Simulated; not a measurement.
# CsSnBr3 with two functionals, x(Au) = 0.833, 10 atoms, P4/mmm

Base system: CsSnBr₃ in the cubic perovskite structure (space group Pm-3m, No. 221; a = 5.896 Å).

(Cell as relaxed with PBE.)

Levels (PAW): PBE (420 eV, spin-orbit coupling left out); PBEsol (420 eV, no SOC).

Each level relaxes its own structure.

```csv
base,PBE,PBEsol
volume per atom,41.00 Å³,38.31 Å³
lattice parameter a,11.143 bohr,10.893 bohr
band gap,0.65 eV,0.22 eV
```

It is then changed as follows: Au replaces 83.3 % of the Br, ordered in a cell of 10 atoms (starting symmetry P4/mmm) and fully relaxed.

| quantity | PBE | PBEsol |
|---|---|---|
| shortest interatomic distance | 5.054 bohr | ___ |
| deviation of the volume from the linear (Vegard-type) interpolation | +1.2 % | ___ |
| band gap | zero | ___ |

Q: Predict the PBEsol column.

A: 
- shortest interatomic distance, PBEsol: 4.951 bohr
- deviation of the volume from the linear (Vegard-type) interpolation, PBEsol: +0.4 %
- band gap, PBEsol: zero

PBE's shortest interatomic distance lies 0.103 bohr above PBEsol's (2.1 %); PBE's deviation of the volume from the linear lies 0.8 % above PBEsol's; the two agree on the band gap. Neither level is exact; PBEsol is the comparison here, not a measurement.

Each cell is one ordered arrangement of few atoms, which overstates ordering effects compared with a random alloy. Whether these cells are dynamically stable was not tested. No Hubbard U is applied, and correlation can decide whether such a compound is a metal. All final runs are without spin polarisation. Many cubic perovskites are stable only at high temperature; tilts and polar distortions were not tested. The zero or small gap of Cs2Sn2Au5Br and CsSnBr3 can change with the level of theory.
